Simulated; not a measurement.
A computed series for Ba: alloy series

Base system: Ba in the bcc (W type) structure (space group Im-3m, No. 229; a = 5.021 Å).

The other end (x = 1) is Cs in the bcc (W type) structure (space group Im-3m, No. 229): 116.73 Å³/atom, gap zero.

Cs replaces a fraction x of Ba; each row is one arrangement (x, atoms in the cell, starting space group or random), fully relaxed.

The values are results of plane-wave PAW DFT at the PBE level (unnamed code 420 eV), scalar-relativistic without spin-orbit coupling, not measurements.

Notes on the quantities. mixing energy: to 0.01 eV only: unlike meshes or grids; deviation of the volume from the linear: Vegard-type) interpolation.

```tsv
variant	mixing energy	density	deviation of the volume from the linear
base	–	3.60 g/cm³	–
x(Cs) = 0.25, 4 atoms, P4/mmm	+0.14 eV/atom	3.18 g/cm³	-7.3 %
x(Cs) = 0.5, 2 atoms, Cmmm	+0.16 eV/atom	2.74 g/cm³	-9.0 %
x(Cs) = 0.5, 4 atoms, Cmme	+0.10 eV/atom	2.71 g/cm³	-8.1 %
x(Cs) = 0.75, 4 atoms, Cmmm	+0.10 eV/atom	2.30 g/cm³	-6.5 %
x(Cs) = 0.75, 4 atoms, Fm-3m	+0.16 eV/atom	2.26 g/cm³	-4.8 %
```

These are small ordered cells, not random alloys; other orderings at the same x differ. Whether these cells are dynamically stable was not tested. The base started in Cmcm and relaxed to Im-3m at this level. The final runs are not spin-polarised. An odd electron count without spin: CsBa3, CsBa and Cs3Ba.
